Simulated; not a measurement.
Consider AlAs in the wurtzite structure (space group P6_3mc, No. 186; a = 4.003 Å, c = 6.581 Å; a model cell, its experimental status unchecked).

Now apply this change: cell and atoms relaxed at a pressure of 18 GPa.

Levels (PAW, earlier PAW set): PBEsol (420 eV, without spin-orbit coupling); HSE06 (420 eV, no SOC); PBEsol+SOC (420 eV, with spin-orbit coupling).

One geometry, relaxed with PBEsol, under each level:

The valence-band top lists the three highest levels at Γ (Kramers pairs under SOC), from the VBM.

| level | band gap | lowest conduction level above the VBM at special points | valence-band top at Γ | hole mass | pressure |
|---|---|---|---|---|---|
| PBEsol | 1.52 eV | M 1.52 eV; K 1.58 eV; L 1.91 eV; Γ 2.33 eV | 0.00, 0.00, -0.22 eV | – | 179.9 kbar |
| HSE06 | (withheld) | (withheld) | – | – | – |
| PBEsol+SOC | 1.41 eV | M 1.41 eV; K 1.47 eV; L 1.80 eV; Γ 2.22 eV | 0.00, -0.12, -0.45 eV | 1.1 mₑ along c, 0.26 mₑ across (at Γ) | 179.8 kbar |

Task: Give the withheld HSE06 results.

Result: 
- HSE06, band gap: 2.28 eV
- HSE06, lowest conduction level above the VBM at special points: M 2.28 eV; K 2.32 eV; L 2.71 eV; Γ 3.22 eV

Single points use the geometry relaxed with PBEsol. HSE06 was sampled on its mesh, a few special points and the semilocal edge points, so its gap is an upper bound. The spin-orbit shifts are approximate. Load acts through the strain it causes; cell and atoms are relaxed under it. Effective masses come from finite differences of ±0.01 Å⁻¹. No phonon test of stability was made. Competing high-pressure phases were not computed. This is not the structure that AlAs has at room temperature and ambient pressure.
